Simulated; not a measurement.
A 32-atom cell of (Ga,In)P started in the zinc blende structure, site fractions Ga 0.500, In 0.500, short-range order -0.08 in the first shell of the mixed sites (0 is random, a negative value favours unlike neighbours), space group Fmm2 at the end, an ordered arrangement that its symmetry holds. The mixed sublattice has 16 sites.

The mixing enthalpy is taken against the end members in the zinc blende type, relaxed in the same cell and mesh.

Calculation: PBE (plane waves to 420 eV, PAW). Scalar-relativistic, without spin–orbit coupling; PBE gaps are too small against experiment. Its k-point mesh 3×3×3, Fermi–Dirac width 0.01 eV.

```csv
cell,energy at zero smearing (eV)
GaP,-72632.950
InP,-101664.125
GaInP2,-87147.899
```

Work out the mixing enthalpy per mixed site and the interaction parameter Ω of a regular solution.

With x = 8/16 of the second end member, ΔH = [-87147.899 − 8/16 × (-72632.950) − 8/16 × (-101664.125)] / 16 = 40 meV against the separate end members. Ω = ΔH / x(1 − x) = 160 meV.
